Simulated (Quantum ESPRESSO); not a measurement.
Refining one setting for YAl2 (Fd-3m, 6 atoms in the cell)

```yaml
crystal:
  lattice:
    - [0.00000, 4.01941, 4.01941]
    - [4.01941, 0.00000, 4.01941]
    - [4.01941, 4.01941, 0.00000]
  atoms:
    - { symbol: Y, position: [0.75000, 0.75000, 0.75000] }
    - { symbol: Y, position: [0.50000, 0.50000, 0.50000] }
    - { symbol: Al, position: [0.12500, 0.62500, 0.12500] }
    - { symbol: Al, position: [0.12500, 0.12500, 0.12500] }
    - { symbol: Al, position: [0.62500, 0.12500, 0.12500] }
    - { symbol: Al, position: [0.12500, 0.12500, 0.62500] }
```

Method: PBEsol, GBRV 1.5 ultrasoft (PBESOL) pseudopotentials (plane waves; Quantum ESPRESSO).

The starting cell comes from a database of computed structures (which also holds hypothetical and non-ambient phases and stackings), without a prior relaxation at this level. Its lattice was rescaled by a random factor within 2.5 % of one. In the base run, with a pressure of about -6 GPa the cell is away from its equilibrium volume at this level.

Held fixed: occupations = smearing; smearing = cold; degauss = 0.0099958 Ry; potentials = {Y: y_pbesol_v1.4.uspp.F.UPF, Al: al_pbesol_v1.uspp.F.UPF}; K_POINTS = automatic 10 10 10 0 0 0; conv_thr = 1e-10 Ry. Moved along with it: ecutrho.

ΔF is the free energy per atom less that of the last row (60 Ry).

The series runs over ecutwfc = 16 Ry; 20 Ry; 24 Ry; 28 Ry; 32 Ry; 36 Ry; 40 Ry; 46 Ry; 52 Ry; 60 Ry.

Problem. From which setting on does the pressure stay within 0.2 GPa of the last one?

Solution. From ecutwfc = 28 Ry on; the one before it is off by 0.55 GPa. The value it settles on is -6.4 GPa at this level of theory and with the other settings as held.

| ecutwfc | ΔF (meV/atom) | pressure (GPa) | plane waves | iterations |
|---|---|---|---|---|
| 16 Ry | 96.4 | -7.68 | 962 | 10 |
| 20 Ry | 46.3 | -7.17 | 1363 | 13 |
| 24 Ry | 17.4 | -6.90 | 1807 | 12 |
| 28 Ry | 5.5 | -6.47 | 2210 | 15 |
| 32 Ry | 3.5 | -6.33 | 2733 | 15 |
| 36 Ry | 2.9 | -6.35 | 3250 | 11 |
| 40 Ry | 1.83 | -6.37 | 3759 | 13 |
| 46 Ry | 0.81 | -6.34 | 4645 | 15 |
| 52 Ry | 0.57 | -6.33 | 5591 | 14 |
| 60 Ry | 0.00 | -6.35 | 6918 | 14 |
